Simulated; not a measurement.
wurtzite CdS, (0001) cell, strained to ZnSe (held in plane at the lattice of ZnSe): strain -3.54 and -3.54 % in plane, +3.08 % along the normal after relaxing.

```yaml
crystal:
  lattice:
    - [4.04758, 0.00000, 0.00000]
    - [-2.02379, 3.50530, 0.00000]
    - [0.00000, 0.00000, 7.03936]
  atoms:
    - { symbol: Cd, position: [0.33333, 0.66667, 0.00711] }
    - { symbol: S, position: [0.33333, 0.66667, 0.36889] }
    - { symbol: Cd, position: [0.66667, 0.33333, 0.50711] }
    - { symbol: S, position: [0.66667, 0.33333, 0.86889] }
```

Methods: PBE (plane waves to 420 eV, PAW); r2SCAN (plane waves to 500 eV, PAW); PBE with spin-orbit coupling (plane waves to 420 eV, PAW); HSE06 (plane waves to 420 eV, PAW); HSE06 with spin-orbit coupling (plane waves to 420 eV, PAW). Geometries and values that name no level are of the first. Values not marked SOC have no spin–orbit coupling; PBE gaps are too small against experiment. Its k-point mesh 9×9×5, Fermi–Dirac width 0.01 eV. HSE06 ran on meshes of its own (6×6×3); its edges and gaps are taken over the mesh and over extra points off it, mostly where PBE has its edges.

All levels ran on one geometry.

```tsv
level	mesh	gap (eV)	valence edge over the mean potential (eV)	conduction edge (eV)
PBE	9×9×5	1.03	1.33	2.35
r2SCAN	9×9×5	1.48	1.06	2.54
HSE06	6×6×3	?	?	?
PBE+SOC	9×9×5	1.01	1.34	2.35
HSE06+SOC	6×6×3	?	?	?
```

Task: Some entries are withheld; supply them.

Result: 
- HSE06, gap (eV): 2.04
- HSE06, valence edge over the mean potential (eV): 0.68
- HSE06, conduction edge (eV): 2.72
- HSE06+SOC, gap (eV): 2.01
- HSE06+SOC, valence edge over the mean potential (eV): 0.71
- HSE06+SOC, conduction edge (eV): 2.72
